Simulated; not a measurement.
Start from TiTe$_{2}$ in the CdI2 type structure (space group P-3m1, No. 164; a = 3.697 Å, c = 6.384 Å; layered, stacked along the Cartesian z axis).

Structures relaxed with PBE-D3(BJ), no spin-orbit coupling.

Base:

Simulated powder pattern, Cu Kα1, λ = 1.54056 Å (kinematic, ideal powder, no thermal factors, no anomalous dispersion; the 8 strongest lines at most, above 2 %, up to 2θ = 90°):

```tsv
2θ (°)	I/Imax (%)	hkl
27.93	16	(002)
31.22	100	(011)
39.84	32	(102)
49.25	24	(110)
51.52	19	(013)
57.57	13	(112)
59.48	15	(201)
80.75	13	(121)
```

The change: every Te is replaced by Sn; the structure is relaxed again.

**Question.** How do the reflections move or split?

**Answer.** 
Simulated powder pattern, Cu Kα1, λ = 1.54056 Å (kinematic, ideal powder, no thermal factors, no anomalous dispersion; the 8 strongest lines at most, above 2 %, up to 2θ = 90°):

```csv
2θ (°),I/Imax (%),hkl
25.08,12,(002)
34.50,100,(011)
38.01,20,(003)
41.12,53,(102)
57.11,20,(110)
61.93,18,(014)
68.46,13,(201)
70.68,18,(113)
```

The indices refer to each structure's own conventional cell; one index is shown for lines that coincide.

No phonon test of stability was made. As relaxed here, TiSn2 is a hypothetical phase, not in the database extracts checked. All final runs are without spin polarisation. TiSn2 changed shape or symmetry markedly on relaxing and may have left the parent's structure type.
